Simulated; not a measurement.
```yaml
crystal:
  lattice:
    - [28.50000, 0.00000, 0.00000]
    - [0.00000, 29.00000, 0.00000]
    - [0.00000, 0.00000, 3.63921]
  atoms:
    - { symbol: Na, position: [0.20621, 0.39915, 0.28461] }
    - { symbol: Na, position: [0.20621, 0.60085, 0.28461] }
    - { symbol: Na, position: [0.26425, 0.30030, 0.71570] }
    - { symbol: Na, position: [0.25853, 0.50000, 0.71729] }
    - { symbol: Na, position: [0.26425, 0.69970, 0.71570] }
    - { symbol: Na, position: [0.32350, 0.39984, 0.99977] }
    - { symbol: Na, position: [0.32350, 0.60016, 0.99977] }
    - { symbol: Na, position: [0.37927, 0.29449, 0.28280] }
    - { symbol: Na, position: [0.38021, 0.50000, 0.35470] }
    - { symbol: Na, position: [0.37927, 0.70551, 0.28280] }
    - { symbol: Na, position: [0.44193, 0.19954, 0.71556] }
    - { symbol: Na, position: [0.44011, 0.39806, 0.64505] }
    - { symbol: Na, position: [0.44011, 0.60194, 0.64505] }
    - { symbol: Na, position: [0.44193, 0.80046, 0.71556] }
    - { symbol: Na, position: [0.50000, 0.29972, 0.00000] }
    - { symbol: Na, position: [0.50000, 0.50000, 0.00000] }
    - { symbol: Na, position: [0.50000, 0.70028, 0.00000] }
    - { symbol: Na, position: [0.55807, 0.19954, 0.28444] }
    - { symbol: Na, position: [0.55989, 0.39806, 0.35495] }
    - { symbol: Na, position: [0.55989, 0.60194, 0.35495] }
    - { symbol: Na, position: [0.55807, 0.80046, 0.28444] }
    - { symbol: Na, position: [0.62073, 0.29449, 0.71720] }
    - { symbol: Na, position: [0.61979, 0.50000, 0.64530] }
    - { symbol: Na, position: [0.62073, 0.70551, 0.71720] }
    - { symbol: Na, position: [0.67650, 0.39984, 0.00023] }
    - { symbol: Na, position: [0.67650, 0.60016, 0.00023] }
    - { symbol: Na, position: [0.73575, 0.30030, 0.28430] }
    - { symbol: Na, position: [0.74147, 0.50000, 0.28271] }
    - { symbol: Na, position: [0.73575, 0.69970, 0.28430] }
    - { symbol: Na, position: [0.79379, 0.39915, 0.71539] }
    - { symbol: Na, position: [0.79379, 0.60085, 0.71539] }
```

All values below come from PBE (plane waves to 420 eV, PAW). Mesh 1×1×18. No spin polarisation. It repeats along c; a and b span vacuum. A model structure. It keeps the symmetry and period of its start, so it need not be a minimum against all distortions. Buckling under compression is shut out by symmetry and the short period.

Problem. Say what this body is, and give its properties.

Solution. Bare Na wire along [111], 31 atoms a period. An idealised model, cut from the bulk lattice.
```
Property                                                                                                               Value
--------------------------------------------------------------------  ------------------------------------------------------
largest distance between nuclei across the axis                                                                      17.74 Å
energy over the bulk Na                                                                                        +110 meV/atom
PBE gap                                                                                                 none (under 0.01 eV)
crossings of the Fermi level between Γ and the zone edge (49 points)  21, each for both spins (ideal conductance 21 × 2e²/h)
work function (PBE)                                                                                                  2.70 eV
axial stiffness dF/dε                                                                                                  51 nN
```
